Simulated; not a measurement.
Base system: Rh in the fcc (Cu type) structure (space group Fm-3m, No. 225; a = 3.780 Å).

Now apply this change: a negative pressure, −1 GPa.

Levels (PAW): PBEsol (420 eV, no spin-orbit coupling); PBEsol+SOC (420 eV, spin-orbit coupling included).

The geometry is relaxed with PBEsol.

```
Item               Result
---------------  --------
PBEsol pressure  -1.0 GPa
```

With PBEsol+SOC at the same geometry, the pressure increases by 0.2 GPa (-1.0 GPa → -0.8 GPa).

Single points use the geometry relaxed with PBEsol. Differences between runs with and without spin-orbit coupling are approximate. Load acts through the strain it causes; cell and atoms are relaxed under it. No phonon test of stability was made. The runs without spin-orbit coupling are not spin-polarised.
